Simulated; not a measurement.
Base system: AgBr in the rock salt structure (space group Fm-3m, No. 225; a = 5.8409 Å). Axes: x, y, z lie along the cube axes.

(Cell as relaxed with PBE.)

Levels (PAW): PBE (420 eV, scalar-relativistic without spin-orbit coupling); r2SCAN (500 eV, no SOC).

Each level relaxes its own structure.

```tsv
base	PBE	r2SCAN
volume per atom	24.91 Å³	24.20 Å³
lattice parameter a	5.841 Å	5.785 Å
band gap	0.69 eV	1.29 eV
```

It is then changed as follows: a pure shear with ε_xy = ε_yx = -0.0071, atoms relaxed at fixed cell.

```json
[
 {"quantity": "electron mass", "PBE": "0.19 mₑ (at Γ)", "r2SCAN": "0.22 mₑ (at Γ)"},
 {"quantity": "valley order (the lowest conduction-band minima on the path, energy above the VBM, named in the base's zone)", "PBE": "Γ 0.68 eV; X along [001] 1.70 eV; X along [010] 1.70 eV", "r2SCAN": "Γ 1.28 eV; X along [001] 2.23 eV; X along [010] 2.23 eV"},
 {"quantity": "smallest direct gap", "PBE": "2.40 eV", "r2SCAN": "3.17 eV"}
]
```

Both order the valleys alike; PBE's smallest direct gap lies 0.77 eV below r2SCAN's. Neither level is exact; r2SCAN is the comparison here, not a measurement.

The cells carry an imposed strain or load. Effective masses come from finite differences of ±0.01 Å⁻¹. Whether these cells are dynamically stable was not tested.
